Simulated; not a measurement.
Reference: GaN (F-43m), r2SCAN with spin-orbit coupling, rigid bands (plane waves, PAW); axes and stresses refer to this cell.

```
CELL_PARAMETERS angstrom
      0.00000     2.24906     2.24906
      2.24906     0.00000     2.24906
      2.24906     2.24906     0.00000
ATOMIC_POSITIONS crystal
  Ga 0.00000 0.00000 0.00000
  N  0.25000 0.25000 0.25000
```

The band gap is 2.17 eV. The Seebeck coefficient, n-type 1e19 cm⁻³ is -106 μV/K and the hole conductivity mass is 0.96 mₑ.

```
Change                                                         band gap  Seebeck coefficient, n-type 1e19 cm⁻³  hole conductivity mass
-------------------------------------------------------------  --------  -------------------------------------  ----------------------
biaxial stress in (001) of -12 GPa (compression positive)       1.55 eV                                    [?]                 0.48 mₑ
biaxial stress in (001) of -8 GPa (compression positive)            [?]                                    [?]                 0.57 mₑ
uniaxial stress along [001] of -4 GPa (compression positive)    2.07 eV                              -104 μV/K                     [?]
uniaxial stress along [111] of -12 GPa (compression positive)   1.88 eV                              -100 μV/K                 0.83 mₑ
uniaxial stress along [111] of -20 GPa (compression positive)   1.62 eV                               -94 μV/K                 0.83 mₑ
```

Task: What belongs in the gaps?

Result: 
- biaxial stress in (001) of -12 GPa (compression positive), Seebeck coefficient, n-type 1e19 cm⁻³: -95 μV/K
- biaxial stress in (001) of -8 GPa (compression positive), band gap: 1.77 eV
- biaxial stress in (001) of -8 GPa (compression positive), Seebeck coefficient, n-type 1e19 cm⁻³: -99 μV/K
- uniaxial stress along [001] of -4 GPa (compression positive), hole conductivity mass: 0.80 mₑ

Masses are for dilute carriers at 300 K, harmonic means over directions unless an axis is named. Seebeck coefficients are for the stated density at 300 K, with one relaxation time for all states and whether or not that doping can be reached. Stresses and pressures are the targets of the relaxation.  The structure type is held under load, also where the real crystal would transform.

GaN (F-43m) is not the form stable at room temperature and pressure; it is a metastable, high-pressure, high- or low-temperature or hypothetical form.
